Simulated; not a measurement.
Consider GaSe in the beta-GaS type structure (space group P6_3/mmc, No. 194; a = 3.769 Å, c = 15.960 Å; layered, stacked along the Cartesian z axis).

Calculations: PBE-D3(BJ), without spin-orbit coupling.

Base values:

| Quantity | Result |
|---|---|
| Band gap | 0.87 eV |
| Density | 5.03 g/cm³ |

Now apply this change: the layers are restacked (one layer a cell, next layer not shifted, start P-6m2; a/√3 is a third of the long diagonal of a hexagonal layer's cell, and shifts in brackets are in units of the in-plane vectors) and relaxed.

Starting cell:

```xyz
4
Lattice="-1.8845 -3.2641 0.0000 -1.8845 3.2641 0.0000 0.0000 0.0000 -7.9799" Properties=species:S:1:pos:R:3 pbc="T T T"
Se    -1.8845    -1.0880     0.0000
Ga    -1.8845     1.0880    -6.8012
Ga    -1.8845     1.0880    -4.3576
Se    -1.8845    -1.0880    -3.1789
```

Problem. Predict the new band gap, energy relative to the base and density.

Solution. The band gap goes up by 0.385 eV, from 0.87 eV to 1.25 eV; the energy goes up by 19 meV/atom; the density shrinks by 0.35 g/cm³, from 5.03 g/cm³ to 4.68 g/cm³.

Stability against distortions was not tested.
